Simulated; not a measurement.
Start of a relaxation of rock-salt TaC (0 0 1) on zinc-blende GaSb (0 0 1) (film strained to the substrate, started from cuts of the bulks and a machine-learned relaxation; slabs Ga5Sb6 and C12Ta12, which can lie off the formulas), prepared with a machine-learned potential:

```xyz
35
Lattice="4.3930 0.0000 0.0017 0.0000 4.3930 -0.0002 -0.7197 1.8292 32.2467" Properties=species:S:1:pos:R:3 pbc="T T T"
Ga     0.0026     4.3937     6.0102
Ga     2.1963     2.2122     2.9333
Ga     0.0039     4.3924    12.2472
Ga     2.2004     2.1962     9.1253
Ga     2.1784     2.1973    15.4144
Sb     0.0013     2.2004     4.4822
Sb     2.2647     4.4116     1.4520
Sb     0.0036     2.1960    10.6857
Sb     2.1989     4.3927     7.5719
Sb    -0.0242     2.2531    17.0052
Sb     2.1968     4.3937    13.8231
C      0.7381     3.6463    21.7724
C      2.9497     1.4656    21.7741
C      2.9308     3.6662    19.4979
C      0.7619     1.4408    19.5291
C      0.7388     3.6593    26.3661
C      2.9405     5.8548    26.3666
C      2.9355     3.6617    24.1026
C      0.7449     1.4610    24.1052
C      0.7193     3.6593    30.9504
C      2.9379     5.8422    30.9474
C      2.9333     3.6549    28.6992
C      0.7441     5.8576    28.6791
Ta     2.9356     3.6610    21.7705
Ta     0.7513     1.4518    21.7975
Ta     0.7413     3.6408    19.5378
Ta     2.9579     1.4640    19.5389
Ta     2.9374     3.6587    26.4009
Ta     0.7421     5.8559    26.3940
Ta     0.7406     3.6583    24.0734
Ta     2.9396     1.4642    24.0738
Ta     2.9232     3.6474    30.9155
Ta     0.7376     5.8529    30.9265
Ta     0.7382     3.6604    28.6871
Ta     2.9390     5.8518    28.6815
```

All values below come from PBE (plane waves to 420 eV, PAW). Scalar-relativistic, without spin–orbit coupling; the runs are not spin-polarised. Its k-point mesh 7×7×1, Fermi–Dirac width 0.05 eV.

Held fixed: cell quantities a, b, gamma; free forces relaxed under 0.04 eV/Å.

Question: What does it relax into, and how much energy is released?

Answer: The energy falls by 0.769 eV, and the end has space group P1.

```xyz
35
Lattice="4.3919 -0.0013 -0.0973 -0.0013 4.3914 -0.1192 -1.4470 0.9552 32.5925" Properties=species:S:1:pos:R:3 pbc="T T T"
Ga    -0.2741     4.4254     6.0015
Ga     1.8405     2.1423     2.8786
Ga    -0.1288     4.6030    12.2058
Ga     1.9938     2.3164     9.1147
Ga     2.1430     2.4883    15.3516
Sb    -0.3172     2.1866     4.5137
Sb     1.8163     4.2956     1.3191
Sb    -0.1679     2.3640    10.7123
Sb     1.9563     4.4694     7.5066
Sb    -0.0199     2.5544    16.8992
Sb     2.1014     4.6433    13.7059
C      0.0931     2.7120    22.0533
C      2.2893     0.5151    22.0405
C      2.2364     2.6493    19.7210
C      0.0430     0.4540    19.8510
C      0.1971     2.8342    26.5340
C      2.3922     5.0290    26.4219
C      2.3415     2.7737    24.2882
C      0.1459     0.5785    24.3907
C      0.3012     2.9589    31.0987
C      2.4968     5.1527    30.9633
C      2.4463     2.8961    28.7873
C      0.2495     5.0919    28.7544
Ta     2.2898     2.7123    22.0380
Ta     0.0946     0.5173    22.1464
Ta     0.0425     2.6520    19.8484
Ta     2.2422     0.4577    19.9475
Ta     2.3945     2.8352    26.5490
Ta     0.1971     5.0309    26.5141
Ta     0.1446     2.7733    24.2919
Ta     2.3403     0.5762    24.2793
Ta     2.4933     2.9533    30.8813
Ta     0.2997     5.1521    30.9585
Ta     0.2491     2.8954    28.7752
Ta     2.4449     5.0904    28.6753
```
